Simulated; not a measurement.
Base system: In₂HgTe₄ (space group I-4, No. 82; a = 6.2314 Å, c = 12.4046 Å). Axes: x, y, z lie along a, b, c of the conventional cell.

All numbers come from PBEsol (PAW; 420 eV plane waves; scalar-relativistic without spin-orbit coupling).

One thing is altered: uniaxial strain ε_zz = −1.50 %, all other strain components held at zero; the atoms relax in the strained cell.

Problem. Predict the stress tensor and what it implies for the stiffness.

Solution. Stress of the strained cell less that of the base (GPa, compression positive):
```
   0.33    0.00    0.00
   0.00    0.33    0.00
   0.00    0.00    0.60
```

Then −Δσ_ii/ε with ε = -0.0150 gives secant stiffness values (nonlinear terms included at this strain): C33 ≈ 40 GPa, C13 ≈ 22 GPa and C23 ≈ 22 GPa.

Stability against distortions was not tested.
